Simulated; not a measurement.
Consider a (110) superlattice of 16 layers of BeTe and 2 of ZnSe (both in the zinc blende type), in-plane lattice that of ZnSe; the cell holds Be16Te16Zn2Se2.

Level of theory: PBE (plane waves to 420 eV, PAW). Scalar-relativistic, without spin–orbit coupling; with elements this heavy it can move edges by tenths of an eV. Its k-point mesh 6×4×1, Fermi–Dirac width 0.01 eV.

Predict its period and gap.


```
Property                                                                                 Value
-----------------------------------------------------------------------  ---------------------
period                                                                                 35.87 Å
in-plane lattice vector                                                                4.054 Å
strain of bulk BeTe held on this lattice, in plane and along the normal  +1.22 %, then -0.54 %
PBE gap of the superlattice over the mesh and listed points off it                     2.11 eV
```
